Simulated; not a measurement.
A periodic model of amorphous Si₂₄O₃₀C₈N₆H₆:

```xyz
74
Lattice="10.1978 0.0795 -0.2310 0.0792 9.9221 -0.3879 -0.2313 -0.3885 10.0183" Properties=species:S:1:pos:R:3 pbc="T T T"
Si     2.9897     9.0546     4.4359
Si     7.9364     0.2952     1.3084
Si     4.9579     3.2212     7.7482
Si     6.5102     2.5585     3.2540
Si     7.2724     8.0785     0.1031
Si     8.1456    -0.1989     8.9323
Si     1.9300     4.4262     9.3920
Si     6.3946     1.2364     5.4160
Si     2.4024     4.9734     1.8652
Si     4.9715     3.6634     5.0722
Si     1.8351     3.8637     4.7633
Si     4.8151     2.9276     0.6694
Si     9.4935     3.7252     8.0505
Si     1.4931     1.0738     4.2112
Si     3.2861     7.0918     8.6071
Si     9.9747     5.5120     5.7189
Si     0.3015     8.7273     2.4256
Si     8.7325     3.5541     0.7623
Si     0.3162     7.6304     8.0042
Si     2.7084     1.2757     1.3221
Si     4.6682     7.1819     5.9822
Si     9.3284     4.0345     3.6818
Si     9.8915     6.3667     0.2980
Si     8.8211     0.9344     5.7817
O      9.4577     0.0520     2.0742
O      9.0493     4.7722     6.8824
O      7.8079     3.4402     3.7885
O      4.3228     1.3462     0.9449
O      5.4426     2.7646     9.2693
O      8.2526     6.8276     0.4713
O      4.5199     6.2559     3.2530
O      1.3712     4.9413     5.9011
O      7.3032     8.3010     8.5701
O     -0.0683     7.0087     6.4978
O      3.3511     3.3236     4.8506
O      9.3814     4.4770     2.0549
O      4.4572     7.5019     7.5778
O      7.0969     1.2199     2.3625
O      8.9883     4.3635     9.5956
O      9.9752     6.6400     8.8451
O      3.1997     7.6831     5.3048
O      0.1162     7.2572     1.9409
O      2.0917     2.5735     0.5256
O      1.7160     4.5911     3.2939
O      1.9328     7.9134     8.2295
O      5.3854     4.8841     7.4102
O      9.8431     2.3725     5.6481
O      5.8237     8.2552     5.4965
O      5.7472     7.3976     0.3176
O      2.8664     5.4995     8.5745
O      2.4680     0.6082     5.5063
O      5.7430     3.3535     1.9539
O      0.9338     3.6211     8.3671
O      2.3895     1.5577     2.9034
C      3.7995     6.2805     2.2629
C      5.8375     9.3257     4.5217
C      4.6208     9.3289     3.5742
C      0.3885     2.5618     4.6607
C      4.4057     7.5781     0.2809
C      4.9775     5.2496     6.1501
C      3.0953     3.7032     0.6009
C      8.3066     1.2082     7.6095
N      9.8647     9.2173     8.2343
N      8.6799     2.2574     8.3025
N      1.2643     5.4784     0.6919
N      5.5214     2.4809     6.3132
N      3.6536     7.2582     1.2832
N      1.4850     9.2128     3.4484
H      0.2103    -0.0006     8.6568
H      4.7704     8.5428     2.8281
H      3.4814     3.1521     7.7586
H      2.1029     0.0072     0.8692
H      6.7240     9.1161     3.8950
H      4.5145     0.3590     3.4222
```

These are PBE, scalar-relativistic without spin-orbit coupling (plane waves to 420 eV, PAW) values and carry that method's errors. In the spin-polarised cell the level spacing at the Fermi energy can part levels of unlike spin.

The cell was made by melting and quenching with the CHGNet potential and then relaxed with DFT. O and N atoms were pushed apart under 1.9 Å during the dynamics, to hinder bonds among them. The hot cell started wider than the set density and was brought back towards it in steps. It is the lowest in DFT energy of 2 quenches. It is a model cell: composition and starting density were chosen by hand, and all elements were melted together. No dispersion term was used. Its density started from a set value of 2.20 and ended at 2.20 g/cm³. Cooling (nominally 710 K/ps over its main leg) ran many orders faster than in experiment, which tends to leave more defects and strain. A cell of this size samples the disorder only roughly. The volume was held where the preparation left it and the shape relaxed, at a PBE pressure of -0.5 GPa (tension). Stress components on the final sampling reach 0.6 GPa. On a 2×2×2 Γ-centred mesh force components of up to 0.13 eV/Å stay, since the relaxation ran on the zone centre alone.

Cut-offs for bonds: Si-Si 2.60 Å, Si-O 2.02 Å, Si-C 2.19 Å, Si-N 2.04 Å, Si-H 1.70 Å, O-O 1.58 Å, O-C 1.70 Å, O-N 1.64 Å, O-H 1.16 Å, C-C 1.78 Å, C-N 1.62 Å, C-H 1.32 Å, N-N 1.70 Å, N-H 1.26 Å, H-H 0.90 Å. Two cations that share two anions don't count as bonded, nor two that share one unless they lie closer than Si-Si 2.38 Å, Si-C 2.00 Å, C-C 1.63 Å.

Question: Give the coordination numbers, mean bond lengths and angles.

Answer: 
```yaml
Mean coordination of Si: 3.83 (1 with 2, 3 with 3, 19 with 4, 1 with 5)
Mean coordination of O: 2.00 (1 with 1, 28 with 2, 1 with 3)
Mean coordination of C: 3.50 (4 with 3, 4 with 4)
Mean coordination of N: 2.67 (2 with 2, 4 with 3)
Mean coordination of H: 1.00 (6 with 1)
Mean Si-O bond: 1.670 Å (spread 0.052 Å, 54 counted)
Mean Si-C bond: 1.933 Å (spread 0.041 Å, 14 counted)
Mean Si-N bond: 1.742 Å (spread 0.052 Å, 12 counted)
Mean Si-Si bond: 2.490 Å (spread 0.069 Å, 5 counted)
Bond angle at Si: mean 108.8°, spread 14.1°
Bond angle at O: mean 131.4°, spread 15.7°
Bond angle at C: mean 112.3°, spread 13.3°
Bond angle at N: mean 121.9°, spread 20.7°
```

Question: Which atoms depart from the most common coordination of their element? For C, where 3 and 4 are equally common, count from 3.

Answer: Si10 has 3 (O35 1.67 Å, N66 1.80 Å, C60 1.92 Å; Si4 at 2.63 Å just beyond); Si17 has 3 (O42 1.56 Å, O25 1.60 Å, N68 1.64 Å); Si18 has 2 (O36 1.72 Å, O39 1.75 Å); Si23 has 5 (O40 1.64 Å, O30 1.71 Å, O42 1.76 Å, N65 1.77 Å, O39 1.89 Å); Si24 has 3 (O47 1.77 Å, C62 1.92 Å, Si8 2.47 Å); O31 has 1 (C55 1.22 Å); O39 has 3 (Si13 1.75 Å, Si18 1.75 Å, Si23 1.89 Å); C56 has 4 (H73 1.11 Å, O48 1.45 Å, C57 1.54 Å, Si8 2.01 Å); C57 has 4 (H70 1.09 Å, H74 1.09 Å, C56 1.54 Å, Si1 1.87 Å); C58 has 4 (O47 1.45 Å, Si14 1.91 Å, Si11 1.95 Å, Si22 2.02 Å); C61 has 4 (O43 1.51 Å, Si12 1.89 Å, Si7 1.90 Å, Si9 1.92 Å); N64 has 2 (C62 1.31 Å, Si13 1.70 Å); N67 has 2 (C59 1.29 Å, C55 1.39 Å).
